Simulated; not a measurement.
Input and output of a self-consistent single point for a (001) slab of TaS2 (cut from a parent of space group no. 164; 6 atoms in the cell) (unnamed code).

Level of theory: r2SCAN, PAW files made with PBE (plane waves; the unnamed code).

```xyz
6
Lattice="3.3061 0.0000 0.0000 -1.6530 2.8631 0.0000 0.0000 0.0000 21.1991" Properties=species:S:1:pos:R:3 pbc="T T T"
Ta     0.0000     0.0000     7.5156
Ta     0.0000     0.0000    13.6835
S      1.6530     0.9544     6.0000
S      0.0000     1.9088     9.0312
S      1.6530     0.9544    12.1679
S      0.0000     1.9088    15.1991
```

Reference input (self-consistent single point, DFT, LDA (PW92), plane waves, PAW files made with PBE): kpoints.mp_grid.grid = 8 8 1; hamiltonian.xc = lda; hamiltonian.pseudopotentials = {kind: paw} (the program's default PAW files); scf.occupations.method = cold; scf.occupations.width = 0.1 eV. This run's input differs from it in these lines:

Unnamed-code input:
```diff
@@ -17,3 +17,3 @@
 hamiltonian:
-  xc: lda
+  xc: r2scan
   pseudopotentials:
```

Log, with long lists cut:

```
SCF iter   1: F=—  HF=-23520.967824 eV  |F-HF|=—  |Δ(HF+E_count)|=         —  Δρ=3.70e-2  dr2=3.43e0  dr2_τ=2.45e-1  ethr=3.10e-3  ⟨swp⟩=9.4  Hψ=1846  notcnv=0  defer=1
all-band conjugate gradients solve this SCF's bands
preconditioner: auto → LDOS
SCF iter   2: F=—  HF=-23520.672831 eV  |F-HF|=—  |Δ(HF+E_count)|=   2.95e-1  S|Δr|=    0.00e0  Δρ=1.90e-2  dr2=1.22e0  dr2_τ=1.17e-1  ethr=3.10e-3  ⟨swp⟩=3.7  Hψ=906  notcnv=0  defer=11
   [... lines left out ...]
SCF iter   7: F=—  HF=-23520.457202 eV  |F-HF|=—  |Δ(HF+E_count)|=   5.62e-5  S|Δr|=    0.00e0  Δρ=2.72e-5  dr2=2.90e-6  dr2_τ=1.23e-7  ethr=8.35e-8  ⟨swp⟩=2.3  Hψ=563  notcnv=0  defer=11
SCF iter   8: F=—  HF=-23520.457204 eV  |F-HF|=—  |Δ(HF+E_count)|=   1.58e-6  S|Δr|=    0.00e0  Δρ=6.24e-6  dr2=2.37e-7  dr2_τ=1.78e-8  ethr=5.80e-9  ⟨swp⟩=2.8  Hψ=642  notcnv=0  defer=11
SCF iter   9: F=-23520.457204 eV  HF=-23520.457204 eV  |F-HF|=1.32e-8  |Δ(HF+E_count)|=   8.58e-8  S|Δr|=    0.00e0  Δρ=1.73e-6  dr2=2.72e-8  dr2_τ=7.34e-10  ethr=2.00e-10  ⟨swp⟩=14.5  Hψ=1658  notcnv=0
SCF 1 converged in 9 iterations: F = -23520.457204 eV  dr2 = 2.72e-8
Stability not checked (fill_not_monotonic)
Free energy (F): -23520.457204 eV
Internal energy: -23520.454413 eV  (E = F + TS)
E sigma→0 (E₀):  -23520.456273 eV
Entropy (-TS):   -0.002791 eV (-0.465 meV/atom)
Fermi energy:    3.757637 eV
--- Forces (eV/Å), atoms counted from 1 ---
  atom   1  Ta    -0.00000000    -0.00000000     0.01755576
  atom   2  Ta     0.00000000     0.00000000    -0.01755576
  atom   3  S      0.00000000     0.00000000    -0.55530208
  atom   4  S     -0.00000000    -0.00000000     0.54353458
  atom   5  S      0.00000000     0.00000000    -0.54353458
  atom   6  S     -0.00000000    -0.00000000     0.55530208
--- Stress (GPa, compression-positive) ---
        4.297653      -0.000000      -0.000000
       -0.000000       4.297653      -0.000000
        0.000000      -0.000000       2.630873
  P = ⅓ Tr σ = 3.7421 GPa (37.421 kbar)
  The stress holds the Pulay correction. Without it, at fixed plane waves, as pw.x and ABINIT print it: P = 3.7280 GPa
```

The run converged in 9 iterations. Against the reference run the largest force goes from 0.310 to 0.555 eV/Å. The full log also holds: “WARN basis.ecutwfc = 500 eV, the default”.

The starting cell comes from a database of computed structures (which also holds hypothetical and non-ambient phases and stackings), without a prior relaxation at this level. The slab is cut from that crystal, and its faces are unrelaxed. Its lattice was rescaled in the plane by a random factor within 2.5 % of one. Spin-orbit coupling is off. Spin polarisation is off.
